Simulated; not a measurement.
```yaml
crystal:
  lattice:
    - [3.84727, 0.00000, 0.00000]
    - [-1.92364, 3.33183, 0.00000]
    - [0.00000, 0.00000, 28.32521]
  atoms:
    - { symbol: Zn, position: [0.00000, 0.00000, 0.00011] }
    - { symbol: S, position: [0.00000, 0.00000, 0.08346] }
    - { symbol: Zn, position: [0.66667, 0.33333, 0.11125] }
    - { symbol: S, position: [0.66667, 0.33333, 0.19445] }
    - { symbol: Zn, position: [0.33333, 0.66667, 0.22221] }
    - { symbol: S, position: [0.33333, 0.66667, 0.30543] }
    - { symbol: Zn, position: [0.00000, 0.00000, 0.33319] }
    - { symbol: S, position: [0.00000, 0.00000, 0.41641] }
    - { symbol: Zn, position: [0.66667, 0.33333, 0.44433] }
    - { symbol: S, position: [0.66667, 0.33333, 0.52768] }
    - { symbol: Zn, position: [0.00000, 0.00000, 0.55563] }
    - { symbol: S, position: [0.00000, 0.00000, 0.63896] }
    - { symbol: Zn, position: [0.66667, 0.33333, 0.66673] }
    - { symbol: S, position: [0.66667, 0.33333, 0.74993] }
    - { symbol: Zn, position: [0.33333, 0.66667, 0.77786] }
    - { symbol: S, position: [0.33333, 0.66667, 0.86121] }
    - { symbol: Zn, position: [0.66667, 0.33333, 0.88899] }
    - { symbol: S, position: [0.66667, 0.33333, 0.97218] }
```

Method: PBE (plane waves to 420 eV, PAW). Scalar-relativistic, without spin–orbit coupling; PBE gaps are too small against experiment. Its k-point mesh 9×9×2, Fermi–Dirac width 0.01 eV.

Question: Which polytype is this, and how does it compare with the cubic form?

Answer: ZnS 9H (hccchhchc), stacking ACBACACBC, hexagonality 44 %, space group P3m1 (a stacking that need not occur in nature); +1.2 meV/atom against 3C, layer spacing over a = 0.8180 (ideal 0.8165).
